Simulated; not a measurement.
Take MoSi₂ (space group I4/mmm, No. 139; a = 3.2168 Å, c = 7.8746 Å; relaxed with 0.1 eV smearing) as the base. Axes: x, y, z lie along a, b, c of the conventional cell.

Method: DFT with PBE, PAW potentials and a 420 eV plane-wave cutoff, without spin-orbit coupling.

Base values:

- Shortest interatomic distance = 2.597 Å
- Pressure = 0.0 GPa

Now apply this change: a pure shear with ε_xz = ε_zx = 0.0086, atoms relaxed at fixed cell.

What does the calculation give for the shortest interatomic distance, energy relative to the base and pressure after the change?

The shortest interatomic distance is nearly the same (2.597 Å against 2.598 Å); the energy grows by 2.4 meV/atom; the pressure (mean of the normal stresses, compression positive) hardly moves (0.0 GPa against 0.1 GPa).

The cells carry an imposed strain or load. Stability against distortions was not tested. The final runs are not spin-polarised.
